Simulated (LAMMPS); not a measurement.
Pressure dependence of Si (diamond structure) at 1010 K, from the crystal.

Model: classical MD, pair style meam/spline, file Si_2.meam.spline; code LAMMPS.

| P (GPa) | state | volume | coordination number |
|---|---|---|---|
| 0 | crystal; no diffusion seen in 30 ps | 19.705 ± 0.002 Å³/atom | 4.00 (counted to 2.98 Å) |
| 2 | crystal; no diffusion seen in 30 ps | 19.189 ± 0.003 Å³/atom | 4.00 (counted to 2.98 Å) |
| 5 | crystal; no diffusion seen in 30 ps | 18.501 ± 0.001 Å³/atom | 4.00 (counted to 2.90 Å) |

Caution (rows 2; 5): a run this short can hold a crystal over, or a liquid under, the potential's own melting point, which these runs don't give.

Estimate the isothermal bulk modulus at zero pressure. A parabola P(ln V) through the three points gives −dP/d ln V = 72 GPa at zero pressure.

States go by the mean squared displacement: a species diffuses where it passes 1.5 Å², still rises and gives D over 1e-6 cm²/s; a crystal has left its structure where atoms lie 0.35 Å off their sites on average or a cubic box changes its shape by 3 %, or the axial ratios of another lie 8 % off the starting cell's, which the potential's own relaxation can also do.

Uncertainties are statistical and leave out the potential's own error.
